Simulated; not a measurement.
**A computed series for TiN: response to strain**

Start from TiN in the rock salt structure (space group Fm-3m, No. 225; a = 4.248 Å; relaxed with 0.1 eV smearing). Axes: x, y, z lie along the cube axes.

Strains are applied to the cell and any free atomic positions relax; under biaxial strain the out-of-plane vector relaxes too.

Method: PBE, PAW, cutoff 420 eV, scalar-relativistic without spin-orbit coupling.

Notes on the quantities. pressure: mean of the normal stresses, compression positive; energy relative to the base: free energy F.

```json
[
 {"change": "base", "pressure": "0.0 GPa", "energy relative to the base": "0 meV/atom", "shortest interatomic distance": "2.124 Å", "space group": "Fm-3m (No. 225)"},
 {"change": "biaxial strain −4.72 %, plane normal [001], relaxed out of plane", "pressure": "27.8 GPa", "energy relative to the base": "+105 meV/atom", "shortest interatomic distance": "2.024 Å", "space group": "I4/mmm (No. 139)"},
 {"change": "biaxial strain −4.61 %, plane normal [001], relaxed out of plane", "pressure": "27.0 GPa", "energy relative to the base": "+99 meV/atom", "shortest interatomic distance": "2.026 Å", "space group": "I4/mmm (No. 139)"},
 {"change": "biaxial strain +1.20 %, plane normal [001], relaxed out of plane", "pressure": "-4.8 GPa", "energy relative to the base": "+5.3 meV/atom", "shortest interatomic distance": "2.113 Å", "space group": "I4/mmm (No. 139)"},
 {"change": "isotropic strain −5.73 %", "pressure": "(withheld)", "energy relative to the base": "(withheld)", "shortest interatomic distance": "2.002 Å", "space group": "Fm-3m (No. 225)"},
 {"change": "isotropic strain −0.89 %", "pressure": "7.8 GPa", "energy relative to the base": "+6.1 meV/atom", "shortest interatomic distance": "2.105 Å", "space group": "Fm-3m (No. 225)"},
 {"change": "isotropic strain +1.28 %", "pressure": "-9.7 GPa", "energy relative to the base": "+12 meV/atom", "shortest interatomic distance": "2.151 Å", "space group": "Fm-3m (No. 225)"},
 {"change": "uniaxial strain ε_zz = +2.01 %", "pressure": "-5.0 GPa", "energy relative to the base": "+6.4 meV/atom", "shortest interatomic distance": "2.124 Å", "space group": "I4/mmm (No. 139)"},
 {"change": "tensor shear ε_xz = +0.22 %", "pressure": "0.0 GPa", "energy relative to the base": "+0.1 meV/atom", "shortest interatomic distance": "2.124 Å", "space group": "Immm (No. 71)"},
 {"change": "tensor shear ε_xz = +1.63 %", "pressure": "0.1 GPa", "energy relative to the base": "+5.2 meV/atom", "shortest interatomic distance": "2.124 Å", "space group": "Immm (No. 71)"}
]
```

Task: Some entries are withheld; estimate them.

Result: 
- isotropic strain −5.73 %, pressure: 71.1 GPa
- isotropic strain −5.73 %, energy relative to the base: +0.296 eV/atom

No phonon test of stability was made. The final runs are not spin-polarised. An odd electron count without spin: TiN.
